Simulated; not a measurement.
Starting geometry of a relaxation of a model of amorphous Si$_{24}$O$_{48}$Mo, as a relaxation without the moments of this run left it. It is a model cell: composition and starting density were chosen by hand, and all elements were melted together. Formal charges leave 6 electrons over.

```yaml
crystal:
  lattice:
    - [10.41063, -0.03674, -0.18168]
    - [-0.03674, 10.22246, 0.06734]
    - [-0.18168, 0.06734, 10.38306]
  atoms:
    - { symbol: Si, position: [0.69698, 0.62753, 0.89410] }
    - { symbol: Si, position: [0.64399, 0.03206, 0.35284] }
    - { symbol: Si, position: [0.31358, 0.76239, 0.49896] }
    - { symbol: Si, position: [0.19637, 0.51642, 0.41636] }
    - { symbol: Si, position: [0.93510, 0.01952, 0.77210] }
    - { symbol: Si, position: [0.29926, 0.30900, 0.93561] }
    - { symbol: Si, position: [0.00863, 0.70067, 0.23776] }
    - { symbol: Si, position: [0.55714, 0.39499, 0.03698] }
    - { symbol: Si, position: [0.28239, 0.26446, 0.51587] }
    - { symbol: Si, position: [0.13081, 0.96420, 0.20735] }
    - { symbol: Si, position: [0.53251, 0.14448, 0.88794] }
    - { symbol: Si, position: [0.88265, 0.06978, 0.19225] }
    - { symbol: Si, position: [0.15126, 0.40370, 0.69288] }
    - { symbol: Si, position: [0.05878, 0.14828, 0.00088] }
    - { symbol: Si, position: [0.02718, 0.80086, 0.60451] }
    - { symbol: Si, position: [0.55447, 0.67422, 0.64787] }
    - { symbol: Si, position: [0.36303, 0.03141, 0.36351] }
    - { symbol: Si, position: [0.79730, 0.65598, 0.48851] }
    - { symbol: Si, position: [0.54991, 0.38890, 0.56283] }
    - { symbol: Si, position: [0.55710, 0.78930, 0.19667] }
    - { symbol: Si, position: [0.68169, 0.13708, 0.63502] }
    - { symbol: Si, position: [0.87901, 0.83085, 0.01114] }
    - { symbol: Si, position: [0.61859, 0.51752, 0.29957] }
    - { symbol: Si, position: [0.92567, 0.55509, 0.72276] }
    - { symbol: O, position: [0.17088, 0.26097, 0.00995] }
    - { symbol: O, position: [0.42178, 0.83903, 0.11287] }
    - { symbol: O, position: [0.01014, 0.03286, 0.28268] }
    - { symbol: O, position: [0.31360, 0.62599, 0.42032] }
    - { symbol: O, position: [0.37850, 0.17961, 0.88847] }
    - { symbol: O, position: [0.60868, 0.26855, 0.95909] }
    - { symbol: O, position: [0.50113, 0.09305, 0.31995] }
    - { symbol: O, position: [0.25762, 0.40708, 0.81428] }
    - { symbol: O, position: [0.93219, 0.18237, 0.08766] }
    - { symbol: O, position: [0.26495, 0.04045, 0.24105] }
    - { symbol: O, position: [0.54990, 0.43900, 0.41452] }
    - { symbol: O, position: [0.73607, 0.74902, 0.98999] }
    - { symbol: O, position: [0.01024, 0.69074, 0.72037] }
    - { symbol: O, position: [0.63168, 0.87832, 0.30635] }
    - { symbol: O, position: [0.13754, 0.81037, 0.24226] }
    - { symbol: O, position: [0.41530, 0.31516, 0.58826] }
    - { symbol: O, position: [0.75489, 0.58122, 0.35437] }
    - { symbol: O, position: [0.56874, 0.11634, 0.73872] }
    - { symbol: O, position: [0.01189, 0.42696, 0.75605] }
    - { symbol: O, position: [0.67164, 0.29163, 0.59121] }
    - { symbol: O, position: [0.88876, 0.90389, 0.87038] }
    - { symbol: O, position: [0.41645, 0.74222, 0.62279] }
    - { symbol: O, position: [0.17077, 0.79809, 0.54667] }
    - { symbol: O, position: [0.30337, 0.11440, 0.47825] }
    - { symbol: O, position: [0.90888, 0.77096, 0.49743] }
    - { symbol: O, position: [0.59804, 0.72030, 0.79891] }
    - { symbol: O, position: [0.62427, 0.41343, 0.18071] }
    - { symbol: O, position: [0.58072, 0.01402, 0.96682] }
    - { symbol: O, position: [0.84790, 0.53764, 0.58516] }
    - { symbol: O, position: [0.66588, 0.71917, 0.55011] }
    - { symbol: O, position: [0.10776, 0.00352, 0.05337] }
    - { symbol: O, position: [0.01307, 0.94779, 0.66002] }
    - { symbol: O, position: [0.81796, 0.56077, 0.83371] }
    - { symbol: O, position: [0.75979, 0.10892, 0.27885] }
    - { symbol: O, position: [0.55474, 0.51504, 0.65923] }
    - { symbol: O, position: [0.83647, 0.93961, 0.11385] }
    - { symbol: O, position: [0.98431, 0.72516, 0.05903] }
    - { symbol: O, position: [0.02221, 0.12839, 0.84867] }
    - { symbol: O, position: [0.81748, 0.10252, 0.70604] }
    - { symbol: O, position: [0.09187, 0.56213, 0.30625] }
    - { symbol: O, position: [0.24664, 0.36511, 0.39491] }
    - { symbol: O, position: [0.53103, 0.64246, 0.25226] }
    - { symbol: O, position: [0.66601, 0.04242, 0.50915] }
    - { symbol: O, position: [0.39947, 0.38863, 0.03406] }
    - { symbol: O, position: [0.37670, 0.88044, 0.41449] }
    - { symbol: O, position: [0.15904, 0.51250, 0.57396] }
    - { symbol: O, position: [0.59901, 0.52812, 0.95940] }
    - { symbol: O, position: [0.16871, 0.26352, 0.62135] }
    - { symbol: Mo, position: [0.53500, 0.83243, 0.97717] }
```

Computed with PBE, scalar-relativistic without spin-orbit coupling (plane waves to 420 eV, PAW). Sampling: the zone centre alone; Fermi-Dirac width 0.01 eV; collinear spin, started from moments on atoms (at the end a net moment of 0.0 μB, with unpaired spins of both signs, a broken-symmetry state; no other order was tried). The cell may change its shape at fixed volume.

Neighbours within Si-Si 2.60 Å, Si-O 1.96 Å, Si-Mo 2.74 Å, O-O 1.58 Å, O-Mo 2.42 Å, Mo-Mo 3.04 Å count as bonded. Two cations that share two anions don't count as bonded, nor two that share one unless they lie closer than Si-Si 2.38 Å, Si-Mo 2.66 Å, Mo-Mo 2.95 Å.

What does the relaxation do?

The energy falls by 12 meV/atom in 27 steps, and the largest force component goes from 0.23 to 0.029 eV/Å. The calculation finished and met its thresholds. Stress components of up to 0.2 GPa stay. Mean coordination at one set of cut-offs (metal atoms count anions alone where O, N, F or Cl are present): Si 3.96 to 4.04, O 2.04 to 2.02, Mo 4.00 to 3.00.

How do the atoms move (Å, apart from the cell's own change and a common shift)?


| atom | dx | dy | dz |
|---|---|---|---|
| O50 | 0.56 | 0.02 | -0.59 |
| O54 | 0.45 | 0.01 | -0.60 |
| O61 | -0.47 | -0.10 | 0.56 |
| Si16 | 0.51 | 0.01 | -0.51 |
| Si18 | 0.55 | 0.02 | -0.42 |
| O46 | 0.48 | -0.03 | -0.39 |
| O47 | 0.39 | 0.00 | 0.48 |
| O59 | 0.34 | 0.01 | -0.44 |
| O35 | 0.19 | -0.45 | -0.23 |
| O41 | 0.27 | -0.42 | -0.14 |
| O49 | 0.47 | 0.11 | 0.15 |
| O52 | -0.41 | 0.13 | 0.25 |
| O26 | -0.07 | -0.41 | 0.15 |
| O71 | -0.21 | 0.09 | -0.37 |
| O63 | -0.06 | -0.39 | -0.03 |
| O39 | -0.31 | 0.10 | 0.23 |
| Si15 | 0.29 | -0.01 | 0.26 |
| Si7 | -0.13 | -0.03 | 0.35 |
| O56 | 0.25 | -0.04 | 0.27 |
| O38 | -0.28 | 0.11 | 0.15 |
| O66 | 0.22 | -0.10 | 0.22 |
| O51 | 0.05 | 0.13 | -0.29 |
| Si22 | -0.23 | -0.09 | 0.19 |
| Si23 | 0.22 | -0.19 | -0.10 |
| O34 | -0.26 | 0.14 | 0.08 |
| Si1 | -0.02 | 0.02 | -0.30 |
| O53 | 0.26 | 0.11 | -0.11 |
| Mo73 | 0.08 | 0.11 | 0.27 |
| O45 | 0.12 | -0.16 | 0.21 |
| Si10 | -0.24 | 0.09 | 0.13 |
| Si20 | -0.10 | -0.05 | 0.27 |
| O27 | -0.28 | 0.03 | 0.04 |
| O37 | 0.14 | -0.08 | 0.22 |
| O60 | -0.26 | -0.03 | 0.06 |
| Si19 | 0.19 | -0.10 | -0.14 |
| Si2 | -0.23 | 0.10 | 0.04 |
| Si17 | -0.17 | 0.17 | 0.01 |
| O31 | -0.16 | 0.16 | -0.05 |
| Si12 | -0.23 | 0.01 | -0.01 |
| O69 | -0.16 | 0.17 | -0.03 |
| O36 | -0.19 | -0.08 | -0.10 |
| O28 | -0.10 | 0.20 | -0.07 |
| Si8 | -0.06 | 0.10 | -0.20 |
| O67 | -0.22 | 0.05 | 0.03 |
| O58 | -0.21 | 0.05 | -0.05 |
| O55 | -0.20 | 0.02 | 0.10 |
| O30 | -0.09 | 0.09 | -0.14 |
| O44 | 0.11 | -0.10 | 0.12 |
| O65 | 0.06 | 0.17 | 0.06 |
| O33 | -0.18 | -0.01 | -0.06 |
| O42 | -0.01 | -0.13 | 0.12 |
| Si3 | 0.16 | 0.06 | 0.06 |
| O29 | -0.12 | 0.09 | -0.08 |
| Si11 | -0.15 | 0.08 | 0.00 |
| Si5 | 0.02 | -0.14 | 0.09 |
| O48 | -0.09 | 0.14 | 0.02 |
| O62 | -0.16 | 0.00 | 0.02 |
| Si21 | -0.02 | -0.13 | 0.07 |
| Si14 | -0.15 | 0.01 | -0.01 |
| Si9 | 0.07 | 0.12 | 0.06 |
| O72 | 0.07 | 0.07 | 0.08 |
| O32 | -0.04 | 0.12 | 0.01 |
| O40 | 0.12 | 0.02 | 0.01 |
| O25 | -0.11 | -0.01 | -0.03 |
| Si4 | -0.01 | 0.11 | 0.04 |
| O43 | -0.05 | -0.09 | 0.00 |
| O57 | 0.04 | -0.09 | 0.02 |
| Si6 | -0.08 | 0.05 | -0.02 |
| O64 | -0.07 | 0.02 | 0.05 |
| O70 | -0.02 | 0.07 | 0.01 |
| O68 | -0.06 | -0.02 | -0.03 |
| Si13 | -0.03 | 0.04 | 0.03 |
| Si24 | 0.04 | -0.02 | -0.02 |
